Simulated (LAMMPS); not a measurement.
Consider a melt made from BN (zinc blende), 1000 atoms, at 4160 K and 2 GPa, brought to that temperature within a few picoseconds in molecular dynamics.

Method: classical MD, pair style extep, file BN.extep, run in LAMMPS.

```tsv
r (Å)	g(r), B-N	g(r), B-B	g(r), N-N
0.9400	0.000	0.000	0.000
0.9800	0.000	0.000	0.010
1.020	0.000	0.000	0.046
1.060	0.000	0.000	0.026
1.100	0.004	0.000	0.040
1.140	0.007	0.000	0.045
1.180	0.031	0.000	0.139
1.220	0.305	0.000	0.325
1.260	0.834	0.006	0.664
1.300	1.71	0.017	1.31
1.340	2.99	0.086	1.98
1.380	4.33	0.218	2.40
1.420	4.69	0.518	2.43
1.460	4.49	0.816	1.94
1.500	3.85	1.29	1.62
1.540	3.02	1.47	1.23
1.580	2.24	1.70	0.899
1.620	1.51	1.70	0.549
1.660	0.981	1.49	0.372
1.700	0.689	1.39	0.207
1.740	0.404	1.14	0.144
1.780	0.275	0.854	0.110
1.820	0.146	0.689	0.053
1.860	0.085	0.470	0.028
1.900	0.032	0.225	0.024
1.940	0.013	0.108	0.015
1.980	0.001	0.099	0.015
2.020	0.000	0.076	0.005
2.060	0.006	0.082	0.011
2.100	0.039	0.116	0.022
2.140	0.323	0.207	0.122
2.180	0.856	0.321	0.295
2.220	1.16	0.524	0.463
2.260	1.26	0.587	0.558
2.300	1.45	0.782	0.583
2.340	1.59	0.931	0.795
2.380	1.65	1.03	0.898
2.420	1.67	1.05	1.00
2.460	1.72	1.18	1.11
2.500	1.69	1.26	1.26
2.540	1.61	1.32	1.21
2.580	1.58	1.30	1.21
2.620	1.45	1.37	1.21
2.660	1.28	1.26	1.23
2.700	1.25	1.26	1.05
2.740	1.12	1.12	1.16
2.780	1.08	1.13	1.09
2.820	1.02	1.04	1.05
2.860	0.945	1.04	1.06
2.900	0.903	0.980	1.04
2.940	0.852	1.02	0.975
2.980	0.856	0.991	0.932
3.020	0.795	0.981	1.00
3.060	0.831	0.994	1.01
3.100	0.789	0.980	1.00
3.140	0.810	0.979	0.993
3.180	0.798	1.01	1.00
3.220	0.823	1.04	1.06
3.260	0.811	1.00	1.06
3.300	0.799	1.05	1.12
3.340	0.844	1.07	1.07
3.380	0.848	1.08	1.13
3.420	0.893	1.07	1.18
3.460	0.896	1.14	1.22
3.500	0.971	1.10	1.20
3.540	0.954	1.15	1.25
3.580	0.984	1.14	1.25
3.620	1.00	1.15	1.20
3.660	1.02	1.19	1.19
3.700	0.976	1.15	1.20
3.740	1.05	1.11	1.18
3.780	1.02	1.16	1.11
3.820	1.01	1.09	1.13
3.860	0.985	1.10	1.15
3.900	0.977	1.08	1.14
3.940	0.955	0.997	1.06
3.980	0.978	0.973	1.05
4.020	0.953	0.993	1.05
4.060	0.951	0.982	1.03
4.100	0.953	0.924	0.968
4.140	0.938	0.925	1.00
4.180	0.957	0.934	0.971
4.220	0.924	0.925	0.966
4.260	0.952	0.969	0.935
4.300	0.942	0.943	0.964
4.340	0.955	0.966	0.940
4.380	0.983	0.939	0.975
4.420	0.986	0.916	1.00
4.460	1.01	0.946	0.944
4.500	1.00	0.977	0.957
4.540	1.04	0.978	1.00
4.580	1.04	0.972	0.943
4.620	1.05	1.00	1.00
4.660	1.03	1.02	0.989
4.700	1.04	0.970	1.02
4.740	1.07	0.989	0.949
4.780	1.04	0.996	1.00
4.820	1.06	0.997	0.985
4.860	1.06	1.04	0.953
4.900	1.07	1.01	0.966
4.940	1.03	1.02	0.953
4.980	1.06	1.01	0.945
```

The data show:
- state found: slow or partial motion within 60 ps, no clear phase
- first peak of g(r), B-N: 1.43 Å, height 4.7
- coordination number of B by N: 1.94 (counted to 1.98 Å)
- coordination number of N by B: 1.94 (counted to 1.98 Å)
- first peak of g(r), B-B: 1.61 Å, height 1.7

Caution: enthalpy drifts during the constant-pressure average: a transition or slow ageing; fluctuation values are void. Caution: at ambient pressure real BN sublimes or decomposes before or as it melts, so this disordered state, not shown to be an equilibrium liquid, is the model's.
